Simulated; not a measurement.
KBr: pressure series

The reference is KBr in the rock salt structure (space group Fm-3m, No. 225).

```
KBr
1.0
    0.00000     3.30411     3.30411
    3.30411     0.00000     3.30411
    3.30411     3.30411     0.00000
Br K
1 1
Direct
  0.00000   0.00000   0.00000
  0.50000   0.50000   0.50000
```

Cell and atoms are relaxed at each pressure within the rock salt structure. Real KBr changes to the CsCl structure under pressure, and at 3 GPa rock salt is no longer its stable phase.

Level of theory: DFT with r2SCAN, PAW potentials and a 500 eV plane-wave cutoff, no spin-orbit coupling.

Candidates:
(a) pressure 3 GPa
(b) pressure 0.3 GPa
(c) pressure 1.5 GPa

For the base:

```
Quantity    Value
--------  -------
Band gap  5.07 eV
```

**Question.** Order them by band gap, highest first.

**Answer.** (a) pressure 3 GPa (5.49 eV), (c) pressure 1.5 GPa (5.30 eV), (b) pressure 0.3 GPa (5.12 eV)

Load acts through the strain it causes; cell and atoms are relaxed under it. Stability against distortions was not tested.
